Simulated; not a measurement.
## VO2, pressure series

Base system: VO₂ in the rutile structure (space group P4_2/mnm, No. 136; a = 4.537 Å, c = 2.803 Å; ferromagnetic).

Cell and atoms are relaxed at each pressure.

Calculations: PBEsol (PAW, spin-orbit coupling left out), earlier PAW set.

Notes on the quantities. enthalpy: H = E + PV relative to the base's energy.

| case | largest site moment | c/a ratio | enthalpy | density |
|---|---|---|---|---|
| base | 0.79 μB | 0.618 | – | 4.77 g/cm³ |
| pressure −2 GPa | 0.80 μB | 0.618 | -0.12 eV/atom | 4.73 g/cm³ |
| pressure −1 GPa | 0.80 μB | 0.618 | -0.06 eV/atom | 4.75 g/cm³ |
| pressure 0.9 GPa | 0.79 μB | 0.618 | +0.05 eV/atom | 4.79 g/cm³ |
| pressure 2.1 GPa | 0.79 μB | 0.618 | +0.13 eV/atom | 4.81 g/cm³ |
| pressure 4.5 GPa | 0.78 μB | 0.618 | +0.27 eV/atom | 4.86 g/cm³ |
| pressure 9 GPa | 0.75 μB | 0.618 | +0.53 eV/atom | 4.94 g/cm³ |
| pressure 15 GPa | 0.72 μB | 0.617 | +0.88 eV/atom | 5.04 g/cm³ |
| pressure 22.5 GPa | 0.67 μB | 0.616 | +1.30 eV/atom | 5.15 g/cm³ |
| pressure 30 GPa | 0.63 μB | 0.614 | +1.71 eV/atom | 5.26 g/cm³ |

The magnetic state is the one reached from the starting moments; the real material's order can differ, and small cells can't hold many antiferromagnetic ones. Load acts through the strain it causes; cell and atoms are relaxed under it. No phonon test of stability was made. No other phases were tried under pressure. No Hubbard U is applied, and correlation can decide whether such a compound is a metal. The base started in Pnnm and relaxed to P4_2/mnm at this level.
